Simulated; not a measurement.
A free linear chain of Ga atoms, stretched and compressed along its axis from its relaxed period of 4.898 Å (two evenly spaced atoms), atoms relaxed at each length.

All values below come from PBE (plane waves to 420 eV, PAW). Mesh 1×1×58. No spin polarisation, so a magnetic state wasn't tested. One-dimensional cell, images about 11 Å apart. A hypothetical model. Symmetry and one short period hold its shape; lower forms weren't sought. Pairing along the axis, which can open a gap, is among the distortions not tried. Buckling under compression is shut out by symmetry and the short period. Energies are free energies at a Fermi–Dirac width of 0.02 eV, from the unstrained cell. Energies and forces don't fully agree at small strain: from 0 to +1.5 % the energy is level though the force is tensile. Numerical error there is as large as the effect, so these rows don't fix the exact place of the minimum or the stiffness near it.

```tsv
strain (%)	energy (meV a period)	axial force (nN)
-3.0	+13	-0.19
-1.5	+5	-0.11
0.0	0	+0.01
+1.5	0	+0.05
+3.0	+6	+0.14
```
